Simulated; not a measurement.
Defect migration in BeS (F-43m): interstitial Na, charge state +1. Method: PBE, PAW (plane waves to 420 eV).

Cell of 64 host sites held at the relaxed PBE lattice; a 2×2×2 k-point mesh shifted by half a step; Fermi-Dirac width 0.01 eV, spin-restricted; finite-size errors left in. Static, classical nuclei. The charge state is imposed; whether it is stable for some Fermi level was not computed. Sites that were not tried may lie lower.

The step: one Na atom jumps by itself; the atom moves 2.11 Å along (-0.25, -0.25, -0.25) of the unit cell; the moving atom starts with neighbours 4 Be at 2.32; 6 S at 2.51 Å and ends with 6 Be at 2.58; 4 S at 2.29 Å.

**Question.** Give the migration barrier of this step at the level PBE, PAW.

**Answer.** 1.38 eV forward and 0.62 eV backward. At the saddle the moving atom has neighbours 3 Be at 2.42; 3 S at 2.29, S at 2.88 Å. The saddle point's order was not checked, and it lies on a symmetry element of the cell, where a band can be held.
